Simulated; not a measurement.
Subject: the reaction energy. Reaction: NbB2 (P6/mmm) + 2 Si (diamond) → NbSi2 (P6₂22) + 2 B (R-3m). A negative value means that the right-hand side lies lower.

NbSi2 (P6₂22), 9 atoms in the cell; spin state with PBE: run without spin, k-point mesh 12×12×6 on the run's own vectors.
```cif
data_Nb3Si6
_chemical_formula_sum 'Nb3 Si6'
_space_group_name_H-M_alt 'P6222'
_space_group_IT_number 180
_space_group_name_Hall 'P 62 2 (0 0 4)'
_cell_length_a 4.81137
_cell_length_b 4.81137
_cell_length_c 6.61579
_cell_angle_alpha 90.000
_cell_angle_beta 90.000
_cell_angle_gamma 120.000
loop_
_atom_site_label
_atom_site_type_symbol
_atom_site_symmetry_multiplicity
_atom_site_Wyckoff_symbol
_atom_site_fract_x
_atom_site_fract_y
_atom_site_fract_z
_atom_site_occupancy
Nb1 Nb 3 d 0.50000 0.00000 0.50000 1
Si1 Si 6 j 0.31854 0.15927 0.16667 1
```

B (R-3m), 12 atoms in the cell, k-point mesh 8×8×8 on the run's own vectors. Conventional cell: a = b = 4.8984 Å, c = 12.5457 Å, α = β = 90.00°, γ = 120.00°.

NbB2 (P6/mmm), 3 atoms in the cell; spin state with PBE: run without spin, k-point mesh 12×12×10 on the run's own vectors.
```
NbB2
1.0
    3.10741     0.00000     0.00000
   -1.55370     2.69109     0.00000
    0.00000     0.00000     3.33031
Nb B
1 2
Direct
  0.00000   0.00000   0.00000
  0.33333   0.66667   0.50000
  0.66667   0.33333   0.50000
```

Si (diamond, Fd-3m), 2 atoms in the cell, k-point mesh 10×10×10 on the run's own vectors. Conventional cell: a = b = c = 5.470 Å, α = β = γ = 90.00°.

Computed with an electronic-structure code (plane waves, PAW), its PAW set soft_1, cutoff 420 eV. The structures are at rest with PBE. Neutral cells; Fermi-Dirac smearing of at most 0.05 eV in the solids, energies taken to zero width. A dispersion term (D3(BJ), or D4 for r2SCAN) was computed beside these levels and is taken off wherever the name lacks it. Space groups of crystals are read within 0.01 Å. Nuclei at rest; no vibrational terms. The structures are the rest points that the relaxations reached, not proven lowest.

Task: Predict the value from PBE.

Result: 0.52 eV, for NbB2 (P6/mmm) + 2 Si (diamond) → NbSi2 (P6₂22) + 2 B (R-3m).

The program is an electronic-structure code.
